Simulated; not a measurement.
rock salt MgO, (001) cell, strained to ZnO -1.0% (held in plane at the lattice of ZnO strained by -1 %): strain +0.78 and +0.78 % in plane, -0.52 % along the normal after relaxing.

```xyz
4
Lattice="3.0312 0.0000 0.0000 0.0000 3.0312 0.0000 0.0000 0.0000 4.2317" Properties=species:S:1:pos:R:3 pbc="T T T"
Mg     0.0000     0.0000     0.0000
O      1.5156     1.5156     0.0000
Mg     1.5156     1.5156     2.1159
O      0.0000     0.0000     2.1159
```

Values marked by level come from PBE (plane waves to 420 eV, PAW); r2SCAN (plane waves to 500 eV, PAW); PBE with spin-orbit coupling (plane waves to 420 eV, PAW); HSE06 (plane waves to 420 eV, PAW); HSE06 with spin-orbit coupling (plane waves to 420 eV, PAW). Geometries and values that name no level are of the first. Values not marked SOC have no spin–orbit coupling; PBE gaps are too small against experiment. Its k-point mesh 10×10×7, Fermi–Dirac width 0.01 eV. HSE06 ran on meshes of its own (7×7×5, 6×6×4); its edges and gaps are taken over the mesh and over extra points off it, mostly where PBE has its edges.

All levels ran on one geometry.

```csv
level,mesh,gap (eV),valence edge over the mean potential (eV),conduction edge (eV)
PBE,10×10×7,4.36,4.80,9.15
r2SCAN,10×10×7,5.22,4.39,9.61
HSE06,7×7×5,6.05,3.56,9.62
PBE+SOC,10×10×7,4.34,4.81,9.15
HSE06+SOC,6×6×4,6.04,3.58,9.62
```
